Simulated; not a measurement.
**Effect of biaxial strain +1.67 %, plane normal [111], relaxed out of plane on ZnAu**

Take ZnAu in the CsCl type structure (space group Pm-3m, No. 221; a = 3.187 Å; relaxed with 0.1 eV smearing) as the base. Axes: x, y, z lie along the cube axes.

The change: tensile biaxial strain of 1.67 % in the plane normal to [111], as in epitaxy on a mismatched substrate; the out-of-plane cell vector and the atoms relax.

Calculations: DFT with PBE, PAW potentials and a 420 eV plane-wave cutoff, no SOC. Γ-centred 18×18×18 mesh, Fermi–Dirac width 0.1 eV.

```json
[
 {"quantity": "volume per atom", "base": "16.18 Å³", "changed": "16.49 Å³", "shift": "+0.31 Å³"},
 {"quantity": "space group", "base": "Pm-3m (No. 221)", "changed": "R-3m (No. 166)", "shift": "–"},
 {"quantity": "shortest interatomic distance", "base": "2.760 Å", "changed": "2.720 Å", "shift": "-0.040 Å"},
 {"quantity": "energy relative to the base (free energy F)", "base": "0 meV/atom", "changed": "+5.0 meV/atom", "shift": "+5.0 meV/atom"},
 {"quantity": "pressure (mean of the normal stresses, compression positive)", "base": "0.0 GPa", "changed": "-1.9 GPa", "shift": "-1.9 GPa"},
 {"quantity": "band gap", "base": "zero", "changed": "zero", "shift": "–"},
 {"quantity": "out-of-plane strain", "base": "–", "changed": "-1.43 %", "shift": "–"},
 {"quantity": "ratio −ε⊥/ε∥", "base": "–", "changed": "0.86", "shift": "–"},
 {"quantity": "mean in-plane stress (compression positive)", "base": "–", "changed": "-2.9 GPa", "shift": "–"}
]
```

No phonon test of stability was made.
